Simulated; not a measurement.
Take PtSe2 in the CdI2 type structure (space group P-3m1, No. 164; a = 3.739 Å, c = 4.630 Å, as relaxed with PBEsol-D3(BJ), which makes c clearly too short; layered) as the base.

Perturbation: a free-standing slab of 2 layers (6 atoms, 3 a layer) is cut normal to the stacking axis, with 15 Å of vacuum and the in-plane cell relaxed.

Levels (PAW): PBEsol-D3(BJ) (420 eV, spin-orbit coupling left out); r2SCAN (500 eV, without spin-orbit coupling); HSE06 (420 eV, without spin-orbit coupling).

One geometry, relaxed with PBEsol-D3(BJ), under each level:

```json
[
 {"level": "PBEsol-D3(BJ)", "band gap": "0.15 eV", "lowest conduction level above the VBM at special points": "K 0.32 eV; M 1.01 eV; Γ 1.56 eV"},
 {"level": "r2SCAN", "band gap": "0.31 eV", "lowest conduction level above the VBM at special points": "K 0.46 eV; M 1.15 eV; Γ 1.65 eV"},
 {"level": "HSE06", "band gap": "0.56 eV", "lowest conduction level above the VBM at special points": "K 0.78 eV; M 1.51 eV; Γ 1.97 eV"}
]
```

Single points use the geometry relaxed with PBEsol-D3(BJ), which pulls the layers too close together; the gap of a PtSe2 bilayer depends strongly on that spacing, so all three gaps belong to this squeezed geometry. HSE06 was sampled on its mesh, a few special points and the semilocal edge points, so its gap is an upper bound. With Pt present, leaving out spin-orbit coupling can change the band edges. No phonon test of stability was made. All final runs are without spin polarisation. A zero or small gap of PtSe2 can be the functional's error rather than a property of the material.
